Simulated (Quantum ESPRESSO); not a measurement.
A self-consistent single point of GeTe (R3m, 2 atoms in the cell) with Quantum ESPRESSO.

Level of theory: LDA (PZ), PSlibrary PAW (LDA) pseudopotentials (plane waves; Quantum ESPRESSO).

```
GeTe
1.0
    2.05428    -1.18604     3.60839
    0.00000     2.37208     3.60839
   -2.05428    -1.18604     3.60839
Ge Te
1 1
Direct
  0.99223   0.99223   0.99223
  0.52878   0.52878   0.52878
```

Reference input (self-consistent single point, DFT, PBE, plane waves, PSlibrary PAW (PBE) pseudopotentials): ecutwfc = 40 Ry; ecutrho = 240 Ry; occupations = fixed; potentials = {Ge: Ge.pbe-n-kjpaw_psl.1.0.0.UPF, Te: Te.pbe-n-kjpaw_psl.1.0.0.UPF}; K_POINTS = automatic 10 10 10 0 0 0; nbnd = 7; conv_thr = 1e-09 Ry. This run's input differs from it in these lines:

```diff
@@ -23,4 +23,4 @@
 ATOMIC_SPECIES
-Ge    72.6300  Ge.pbe-n-kjpaw_psl.1.0.0.UPF
-Te   127.6000  Te.pbe-n-kjpaw_psl.1.0.0.UPF
+Ge    72.6300  Ge.pz-n-kjpaw_psl.1.0.0.UPF
+Te   127.6000  Te.pz-n-kjpaw_psl.1.0.0.UPF
 ATOMIC_POSITIONS crystal
```

Output, abridged:

```
     Self-consistent Calculation

     iteration #  1     ecut=    40.00 Ry     beta= 0.70

     Threshold (ethr) on eigenvalues was too large:
     Diagonalizing with lowered threshold

     total energy              =    -509.44952184 Ry
     estimated scf accuracy    <       0.00734684 Ry

     iteration #  2     ecut=    40.00 Ry     beta= 0.70

     total energy              =    -509.44976575 Ry
     estimated scf accuracy    <       0.00057748 Ry

     iteration #  3     ecut=    40.00 Ry     beta= 0.70

     total energy              =    -509.44985453 Ry
     estimated scf accuracy    <       0.00007050 Ry

   [... 2 blocks of this kind left out ...]

     iteration #  6     ecut=    40.00 Ry     beta= 0.70

     total energy              =    -509.44987566 Ry
     estimated scf accuracy    <       0.00000003 Ry

     iteration #  7     ecut=    40.00 Ry     beta= 0.70
     End of self-consistent calculation

     Number of k-points >= 100: set verbosity='high' to print the bands.

     highest occupied, lowest unoccupied level (ev):     6.3743    6.8490

!    total energy              =    -509.44987566 Ry
     estimated scf accuracy    <          5.6E-10 Ry

     convergence has been achieved in   7 iterations

     Forces acting on atoms (cartesian axes, Ry/au):

     atom    1 type  1   force =     0.00000000    0.00000000    0.01380394
     atom    2 type  2   force =     0.00000000   -0.00000000   -0.01380394

     Total force =     0.019522     Total SCF correction =     0.000005

          total   stress  (Ry/bohr**3)                   (kbar)     P=        0.39
   0.00002521   0.00000000   0.00000000            3.71        0.00        0.00
   0.00000000   0.00002521   0.00000000            0.00        3.71        0.00
   0.00000000   0.00000000  -0.00004247            0.00        0.00       -6.25

   JOB DONE.
```

The run converged in 7 iterations. Against the reference run the pressure goes from 4.27 to 0.04 GPa, the largest force goes from 0.483 to 0.355 eV/Å and the gap on the mesh moves little (0.471 to 0.475 eV).

The starting cell comes from a database of computed structures (which also holds hypothetical and non-ambient phases and stackings), without a prior relaxation at this level. Its lattice was rescaled by a random factor within 2.5 % of one. Spin-orbit coupling is off.
